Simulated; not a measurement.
Input and output of a zone-centre phonon calculation for Ba2H3I (P-3m1, 6 atoms in the cell).

Method of the run: LDA (PW92), default PAW files made with PBE (plane waves).

```
CELL_PARAMETERS angstrom
      4.51372     0.00000     0.00000
     -2.25686     3.90899     0.00000
      0.00000     0.00000     8.07895
ATOMIC_POSITIONS crystal
  Ba 0.66667 0.33333 0.68472
  Ba 0.33333 0.66667 0.31528
  H  0.66667 0.33333 0.35610
  H  0.33333 0.66667 0.64390
  H  0.00000 0.00000 0.50000
  I  0.00000 0.00000 0.00000
```

Reference input (self-consistent single point, DFT, LDA (PW92), plane waves, default PAW files made with PBE): basis.ecutwfc = 420 eV; kpoints.mp_grid.grid = 6 6 3; hamiltonian.xc = lda; hamiltonian.pseudopotentials = {kind: paw} (the program's default PAW files); scf.occupations.method = fixed. This run's input differs from it in these lines:

Input:
```diff
@@ -15,3 +15,3 @@
 kpoints:
-  mp_grid: { grid: [6, 6, 3] }
+  mp_grid: { grid: [4, 4, 2] }
 hamiltonian:
@@ -21,6 +21,6 @@
   occupations: { method: fixed }
-output:
-  forces: true
-  eigenvalues: true
-  stress: true
+phonons:
+  method: dfpt
+  dielectric: true
+  rigid_motions: translations
```

Output, abridged:

```
SCF iter   1: F=—  HF=-18967.458172 eV  |F-HF|=—  |Δ(HF+E_count)|=         —  Δρ=8.19e-3  dr2=8.26e-2  ethr=1.77e-3  ⟨swp⟩=5.9  Hψ=1632  notcnv=0  defer=41
all-band conjugate gradients solve this SCF's bands
preconditioner: auto → Resta (q_TF=auto, 2.208 Å⁻¹)
SCF iter   2: F=—  HF=-18967.434686 eV  |F-HF|=—  |Δ(HF+E_count)|=   2.35e-2  Δρ=3.31e-3  dr2=1.35e-2  ethr=2.07e-4  ⟨swp⟩=2.2  Hψ=558  notcnv=0  defer=53
   [... lines left out ...]
SCF iter   5: F=—  HF=-18967.431012 eV  |F-HF|=—  |Δ(HF+E_count)|=   9.16e-6  Δρ=1.94e-5  dr2=6.87e-7  ethr=4.74e-8  ⟨swp⟩=2.0  Hψ=608  notcnv=0  defer=52
SCF iter   6: F=—  HF=-18967.431012 eV  |F-HF|=—  |Δ(HF+E_count)|=   4.11e-8  Δρ=4.17e-6  dr2=1.79e-8  ethr=1.72e-9  ⟨swp⟩=2.0  Hψ=587  notcnv=0  defer=50
SCF iter   7: F=—  HF=-18967.431012 eV  |F-HF|=—  |Δ(HF+E_count)|=   9.09e-9  Δρ=8.84e-7  dr2=1.59e-9  ethr=4.48e-11  ⟨swp⟩=2.4  Hψ=619  notcnv=0  defer=50
SCF iter   8: F=-18967.431012 eV  HF=-18967.431012 eV  |F-HF|=1.82e-11  |Δ(HF+E_count)|=  3.97e-10  Δρ=1.77e-7  dr2=7.07e-11  ethr=1.00e-12  ⟨swp⟩=16.6  Hψ=3654  notcnv=0
SCF 1 converged in 8 iterations: F = -18967.431012 eV  dr2 = 7.07e-11
DFPT response loops at Γ: preconditioner auto → Resta (q_TF=auto, 2.208 Å⁻¹)  ε∞=5.5 (no band partly filled) …
── the response to a field inside a basis, on 6×6×4 k-points: an SCF that follows is theirs, and a resumed run solves both again ──
Crystal: 6 atoms, lattice volume = 142.546 Å³
Bands: 21, of which v1, the nominal top of the filled ones, is band 20 counted from 1 (19 counted from 0)
k-points: 42 of 144 (irreducible under 4 space group operations)
Initial density: handed on by an earlier stage of this run
Initial wavefunctions: pseudopotential atomic-orbital guess (no wavefunctions were taken with the density)
   [... lines left out ...]
WARN: field response: ε∞ stands inside a basis, on 6×6×4 points …
Free energy (F): -18967.431012 eV
Fermi energy:    6.487371 eV
   [... lines left out ...]
         57.91      1             0.4150
         61.75      1             0.0534
         64.36      2             0.0000
   [... 10 lines left out ...]
  optical modes at Γ + LO–TO along q̂ = [0.0000, 0.0000, 1.0000]:
      ω (cm⁻¹)  modes    IR ((D/Å)²/amu)
         57.91      2             0.8301
         64.36      2             0.0000
         93.37      1             0.5526
   [... 7 lines left out ...]
```

The run's two SCFs took 12 iterations in all, 8 of them in the first.

Summary of the result:
| Property | Value |
|---|---|
| Free energy E − TS (on the zero of these files) | -18967.4310 eV |
| Top of the valence band (on the code's own zero) | 6.49 eV |
| Gap on the k-point mesh | 2.01 eV |
| Zone-centre frequencies (cm⁻¹; negative means imaginary) | 0, 0, 0, 58, 58, 64, 64, 78, 117, 374, 374, 539, 674, 701, 791, 791, 814, 814 |
| ε∞, field response solved on 6×6×4 k-points (xx, yy, zz) | 4.86, 4.86, 4.53 |
| Born charges, from the same field response (mean of the diagonal, e) | Ba 2.31, Ba 2.31, H -1.08, H -1.08, H -1.18, I -1.27 |

The starting cell comes from a database of computed structures (which also holds hypothetical and non-ambient phases and stackings), without a prior relaxation at this level. Its lattice was rescaled by up to half a per cent. Spin-orbit coupling is off. The zone-centre frequencies in the summary hold no LO-TO term; the rows of modes shown in the output do.

Cost on one core of a shared machine: roughly 3 min.
